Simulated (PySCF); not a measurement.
PySCF 2.14.0, PBE/def2-svp, df: Sn(Me)2(SMe)2 (C[S][Sn]([CH3])([CH3])[S]C), 19 atoms. The geometry is a generated start, not checked to be a minimum at this level.

```yaml
task: energy
method: pbe
basis: def2-svp
two_electron_scheme: density fitting
mol.max_memory: 3000 MB
mf.max_cycle: 100
mf.conv_tol: 1e-09 (default)
mf.grids.level: 3 (default)
effective_core_potentials: those of the basis set, past Kr
basis_functions: 178
grid_points: 233888
```

```xyz
19

C      2.3810     1.6991     0.0352
S      0.5913     1.9365     0.2448
Sn    -0.1868    -0.4016     0.3424
C      0.8461    -1.5116     1.9654
C      0.1920    -1.2355    -1.6946
S     -2.5842    -0.3791     0.7988
C     -3.2001     0.8379    -0.4055
H      2.7564     2.6199    -0.3987
H      2.5798     0.8733    -0.6371
H      2.8410     1.5272     1.0043
H      1.9125    -1.3231     1.9056
H      0.6562    -2.5729     1.8587
H      0.4682    -1.1720     2.9231
H     -0.1359    -0.5164    -2.4415
H     -0.3625    -2.1580    -1.8101
H      1.2512    -1.4314    -1.8218
H     -4.2150     1.0709    -0.0975
H     -2.5902     1.7340    -0.3724
H     -3.2011     0.4028    -1.3992
```

With the defaults (mf.DIIS = CDIIS, mf.diis = true, mf.init_guess = minao, mf.diis_space = 8, mf.level_shift = 0, mf.diis_damp = 0, mf.damp = 0, mf.diis_start_cycle = 1, newton = off) it converges in 18 Fock builds. One run each on 2 threads, 1 BLAS thread, with these changes:
- mf.diis_space = 12
- mf.DIIS = EDIIS
- newton = Hessian by the SCF's own integrals
- mf.init_guess = atom
- mf.level_shift = 0.1 Hartree
- mf.damp = 0.7, mf.diis_start_cycle = 8
- mf.diis = false
- mf.diis_damp = 0.3
- mf.level_shift = 1 Hartree

Question: Which of these changes keep the SCF from converging, or lead it to another solution?

Answer: No convergence: mf.DIIS = EDIIS; mf.diis = false (the run ends without SCF convergence in 100 cycles). The rest reach the solution of the defaults.

| setting | Fock builds | end |
|---|---|---|
| mf.init_guess = atom | 14 | same solution |
| mf.diis_damp = 0.3 | 14 | same solution |
| mf.level_shift = 0.1 Hartree | 16 | same solution |
| mf.damp = 0.7, mf.diis_start_cycle = 8 | 16 | same solution |
| the defaults | 18 | same solution |
| mf.diis_space = 12 | 18 | same solution |
| mf.level_shift = 1 Hartree | 39 | same solution |
| newton = Hessian by the SCF's own integrals | 64 | same solution |
| mf.DIIS = EDIIS | 101 | no convergence |
| mf.diis = false | 101 | no convergence |

Under newton the count holds the products with the orbital Hessian.
